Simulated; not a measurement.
A computed series for SiC: response to strain

The reference is SiC in the zinc blende structure (space group F-43m, No. 216; a = 4.356 Å). Axes: x, y, z lie along the cube axes.

Strains are applied to the cell and any free atomic positions relax.

Method: Kohn–Sham DFT with the r2SCAN functional, run with PAW and 500 eV plane waves, spin-orbit coupling left out.

Candidates:
(a) uniaxial strain ε_zz = −2.50 %
(b) uniaxial strain ε_zz = −1.50 %
(c) uniaxial strain ε_zz = −0.50 %
(d) uniaxial strain ε_zz = −1.00 %
(e) uniaxial strain ε_zz = −3.00 %

Notes on the quantities. energy relative to the base: free energy F.

Q: Order them by energy relative to the base, lowest first.

A: (c) uniaxial strain ε_zz = −0.50 % (+0.3 meV/atom), (d) uniaxial strain ε_zz = −1.00 % (+1.3 meV/atom), (b) uniaxial strain ε_zz = −1.50 % (+3.0 meV/atom), (a) uniaxial strain ε_zz = −2.50 % (+8.4 meV/atom), (e) uniaxial strain ε_zz = −3.00 % (+12 meV/atom)…

Stability against distortions was not tested.
